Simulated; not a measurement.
This concerns the surface energy of the Ag(111) slab, the mean of its two faces. Reaction: 7 Ag (fcc) → cell A.

Cell A: a slab of Ag (fcc, Fm-3m) cut along (111), 7 atoms, hexagonal cell of 2.93 Å (7.5 Å²), symmetry P-3m1 within 0.02 Å, 14.3 Å thick under 16 Å of vacuum, in-plane vectors held at the crystal's; planes from bottom to top: Ag × 7; all atoms within 0.5 Å of the crystal's sites, in a cell too small to show a reconstruction; spin state with PBE: run without spin, k-point mesh 18×18×1.
```xyz
7
Lattice="2.9334 0.0000 0.0000 1.4667 2.5404 0.0000 0.0000 0.0000 30.3708" Properties=species:S:1:pos:R:3 pbc="T T T"
Ag     0.0000     0.0000     8.0350
Ag     1.4667     0.8468    10.4177
Ag     2.9334     1.6936    12.7958
Ag     0.0000     0.0000    15.1854
Ag     1.4667     0.8468    17.5749
Ag     2.9334     1.6936    19.9530
Ag     0.0000     0.0000    22.3357
```

Reference: Ag (fcc, Fm-3m), 1 atom in the cell, the relaxed perfect crystal repeated, atoms not moved again, k-point mesh 18×18×19 on the run's own vectors.

All numbers come from an electronic-structure code, plane waves with PAW, its PAW set soft_1, cutoff 420 eV, 500 eV for r2SCAN. The structures are at rest with PBE, within the held lattices; other levels are single points on them. Neutral cells; Fermi-Dirac smearing of at most 0.10 eV in the solids, energies taken to zero width. The lattices are those relaxed with PBE, so at other levels the solids can be strained, which adds to the spread. A dispersion term (D3(BJ), or D4 for r2SCAN) was computed beside these levels and is taken off wherever the name lacks it. No zero-point or thermal terms. Cells are local rest points, mostly with their start's symmetry. No correction for cell size.

Question: Give the value at the level r2SCAN.

Answer: 0.93 J/m², for 7 Ag (fcc) → cell A.

Question: List the value at the remaining levels and say how far they part.

Answer: 
| Level | value (J/m²) | less r2SCAN |
|---|---|---|
| PBE+D3(BJ) | 1.32 | 0.39 |
| r2SCAN+D4 | 1.13 | 0.20 |

The levels shown span 0.39 J/m², from r2SCAN (0.93) to PBE+D3(BJ) (1.32).
